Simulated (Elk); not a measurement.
**Convergence study of shifted k-point meshes for K (Im-3m, 1 atom in the cell)**

```yaml
crystal:
  lattice:
    - [-2.65320, 2.65320, 2.65320]
    - [2.65320, -2.65320, 2.65320]
    - [2.65320, 2.65320, -2.65320]
  atoms:
    - { symbol: K, position: [0.00000, 0.00000, 0.00000] }
```

Computed with PBE, all-electron FP-LAPW, Elk's shipped species files, APW+lo basis with extra local orbitals run with Elk.

Base settings: xctype = 20; rgkmax = 8; swidth = 0.00367493 Ha; ngridk = 4 4 4; gmaxvr = 16 1/bohr; nxlo = 2; lorbcnd = true; lmaxi = 2; maxscl = 100.

In this ladder: vkloff = 0.5 0.5 0.5.

Only quantities that move along the ladder and can be compared are tabulated.

The starting cell has typed, rounded lattice constants, without a prior relaxation at this level. Its lattice was rescaled by up to half a per cent. Values depend on the basis (sphere radii, cutoffs, local orbitals), which need not be converged. For a metal like this, the base 4 4 4 mesh is coarse (it stands for a supercell whose shortest vector is 18 Å).

| ngridk | free energy less the last step's (meV/atom) |
|---|---|
| 2 2 2 | 36.66 |
| 3 3 3 | 19.92 |
| 4 4 4 | -9.93 |
| 5 5 5 | 18.57 |
| 6 6 6 | -9.84 |
| 7 7 7 | 5.22 |
| 8 8 8 | -2.50 |
| 10 10 10 | -0.45 |
| 13 13 13 | 0.06 |
| 15 15 15 | 0.03 |
| 17 17 17 | 0.00 |

Coarsest ngridk that holds the free energy within 1 meV/atom of the last step, with all finer ones: 10 10 10; the step before is off by 2.5 meV/atom.
